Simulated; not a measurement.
Starting structure for the (21-32) surface of hcp Mg in its 1x1 cell, outermost plane spacing 0.32 Å in the ideal cut (one of several cuts of this face).

```yaml
crystal:
  lattice:
    - [6.08742, 0.00000, 0.00000]
    - [2.72517, 7.76732, 0.00000]
    - [0.00000, 0.00000, 26.50000]
  atoms:
    - { symbol: Mg, position: [0.07754, 0.73102, 0.31073] }
    - { symbol: Mg, position: [0.30856, 0.02342, 0.32294] }
    - { symbol: Mg, position: [0.77059, 0.10823, 0.34736] }
    - { symbol: Mg, position: [0.00160, 0.40064, 0.35958] }
    - { symbol: Mg, position: [0.46363, 0.48545, 0.38400] }
    - { symbol: Mg, position: [0.69465, 0.77786, 0.39621] }
    - { symbol: Mg, position: [0.15668, 0.86267, 0.42063] }
    - { symbol: Mg, position: [0.38770, 0.15508, 0.43284] }
    - { symbol: Mg, position: [0.84973, 0.23989, 0.45726] }
    - { symbol: Mg, position: [0.08075, 0.53230, 0.46947] }
    - { symbol: Mg, position: [0.54278, 0.61711, 0.49389] }
    - { symbol: Mg, position: [0.77379, 0.90952, 0.50611] }
    - { symbol: Mg, position: [0.23583, 0.99433, 0.53053] }
    - { symbol: Mg, position: [0.46684, 0.28674, 0.54274] }
    - { symbol: Mg, position: [0.92887, 0.37155, 0.56716] }
    - { symbol: Mg, position: [0.15989, 0.66396, 0.57937] }
    - { symbol: Mg, position: [0.62192, 0.74877, 0.60379] }
    - { symbol: Mg, position: [0.85294, 0.04117, 0.61600] }
    - { symbol: Mg, position: [0.31497, 0.12599, 0.64042] }
    - { symbol: Mg, position: [0.54598, 0.41839, 0.65264] }
    - { symbol: Mg, position: [0.00802, 0.50321, 0.67706] }
    - { symbol: Mg, position: [0.23903, 0.79561, 0.68927] }
```

Calculation: PBE (plane waves to 420 eV, PAW).

Model: 22-atom slab, 10.0 Å thick at the start (thin: gaps and levels are the slab's own), 7x5x1 mesh, Fermi-Dirac 0.1 eV, dipole correction, all atoms relaxed; held to the start's symmetry, so lower structures may exist; no spin, no spin-orbit, no U.

Problem. Which atoms move most when this structure relaxes, how far, and what energy is gained?

Solution. the energy falls by 0.095 eV. Moves over a fifth of the largest (Å, atoms counted from 1):

```tsv
atom	Δx	Δy	Δz
Mg1	0.03	0.04	0.19
Mg22	-0.03	-0.04	-0.19
Mg7	0.02	-0.01	0.11
Mg16	-0.02	0.01	-0.11
Mg2	0.00	-0.02	0.10
Mg4	0.04	0.00	-0.09
Mg5	0.03	-0.02	-0.09
Mg18	-0.03	0.02	0.09
Mg19	-0.04	0.00	0.09
Mg21	0.00	0.02	-0.10
Mg10	0.00	-0.01	-0.06
Mg13	0.00	0.01	0.06
```

Path of the relaxation:

| step | E − E_final (eV) | largest force component (eV/Å) |
|---|---|---|
| 1 | 0.095 | 0.235 |
| 2 | 0.024 | 0.126 |
| 3 | 0.000 | 0.020 |
| 4 | 0.000 | 0.020 |
